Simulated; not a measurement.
Given:

```xyz
8
Lattice="-2.8331 2.6888 5.2330 2.8331 -2.6888 5.2330 2.8331 2.6888 -5.2330" Properties=species:S:1:pos:R:3 pbc="T T T"
Zn     0.0000     2.6888     2.6047
Zn     0.0000     0.0000     0.0118
Si     2.8331     0.0000     2.6243
Si     0.0000     0.0000     5.2253
P      1.4166     1.4379    -1.3083
P      1.4166     1.2508     3.9248
P      4.1274     1.3444     1.3083
P     -1.2942     1.3444     6.5413
```

No spin polarisation.

Level of theory: r2SCAN, PAW, cutoff 500 eV, scalar-relativistic without spin-orbit coupling. Settings: 9×9×9 k-points, 0.05 eV Fermi–Dirac smearing.

### Question
Estimate the pressure (mean of the normal stresses, compression positive).

### Answer
-4.37 GPa.

### Question
What is the computed valence-band top at Γ (three highest levels, from the VBM)?

### Answer
0.00, -0.08, -0.43 eV.

The levels and masses belong to the bands next to the band gap. The cells carry an imposed strain or load. Stability against distortions was not tested. The cell was made from ZnSiP2 in the chalcopyrite structure (space group I-42d, No. 122) by this change: uniaxial strain ε_xx = +5.37 %.
